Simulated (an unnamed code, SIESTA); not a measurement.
A SIESTA input for a self-consistent single point of BaCuSbO5 (P4mm, 8 atoms in the cell) (DFT, GGA PBEsol, numerical atomic orbitals DZP, PseudoDojo PBEsol standard norm-conserving potentials (rewritten from UPF to PSML)):

```
# files in the folder: Ba.psml Cu.psml Sb.psml O.psml (PseudoDojo PBEsol standard)
SystemName  BaCuSbO5
SystemLabel BaCuSbO5

NumberOfAtoms                8
NumberOfSpecies              4
%block ChemicalSpeciesLabel
  1 56 Ba
  2 29 Cu
  3 51 Sb
  4 8 O
%endblock ChemicalSpeciesLabel
LatticeConstant              1.0 Bohr
%block LatticeVectors
     7.099801206    0.000000000    0.000000000
     0.000000000    7.099801206    0.000000000
     0.000000000    0.000000000   17.699305274
%endblock LatticeVectors
AtomicCoordinatesFormat      Ang
%block AtomicCoordinatesAndAtomicSpecies
     0.000000000    0.000000000    0.299433226  1
     1.878526500    1.878526500    2.599177808  2
     1.878526500    1.878526500    6.667329878  3
     0.000000000    1.878526500    6.142549032  4
     1.878526500    0.000000000    6.142549032  4
     0.000000000    1.878526500    2.213764069  4
     1.878526500    0.000000000    2.213764069  4
     1.878526500    1.878526500    8.594117593  4
%endblock AtomicCoordinatesAndAtomicSpecies

XC.functional                GGA
XC.authors                   PBEsol
PAO.BasisSize                DZP
PAO.EnergyShift              0.01 Ry
MeshCutoff                   400 Ry
%block kgrid.MonkhorstPack
    7   0   0  0.0
    0   7   0  0.0
    0   0   3  0.0
%endblock kgrid.MonkhorstPack
OccupationFunction           FD
ElectronicTemperature        0.05 eV

MaxSCFIterations             150
SCF.Mixer.Method             Broyden
SCF.Mixer.Weight             0.2
SCF.Mixer.History            6
SCF.DM.Tolerance             1.0E-05
Diag.ParallelOverK           true
WriteForces                  true
```

Q: Give the unnamed-code input for the same structure, mesh, smearing and functional.

A: One input that does it (others would too):

Unnamed-code input:
```yaml
# BaCuSbO5
crystal:
  lattice:
    - [3.75705300, 0.00000000, 0.00000000]
    - [0.00000000, 3.75705300, 0.00000000]
    - [0.00000000, 0.00000000, 9.36606900]
  atoms:
    - { symbol: Ba, position: [0.00000000, 0.00000000, 0.03197000] }
    - { symbol: Cu, position: [0.50000000, 0.50000000, 0.27751000] }
    - { symbol: Sb, position: [0.50000000, 0.50000000, 0.71186000] }
    - { symbol: O, position: [0.00000000, 0.50000000, 0.65583000] }
    - { symbol: O, position: [0.50000000, 0.00000000, 0.65583000] }
    - { symbol: O, position: [0.00000000, 0.50000000, 0.23636000] }
    - { symbol: O, position: [0.50000000, 0.00000000, 0.23636000] }
    - { symbol: O, position: [0.50000000, 0.50000000, 0.91758000] }
basis:
  ecutwfc: 420.0
kpoints:
  mp_grid:
    grid: [7, 7, 3]
hamiltonian:
  xc: pbesol
  pseudopotentials:
    paw: { folder: ./paw }
    kind: paw
scf:
  occupations:
    method: fermi_dirac
    width: 0.05
output:
  forces: true
  eigenvalues: true
  stress: true
```

Basis settings and potentials, where a program has them, do not carry over. This input uses DFT, PBEsol, plane waves, PAW files made with PBE.

The starting cell comes from a database of computed structures (which also holds hypothetical and non-ambient phases and stackings), without a prior relaxation at this level. Its lattice was rescaled by a random factor within 2.5 % of one.
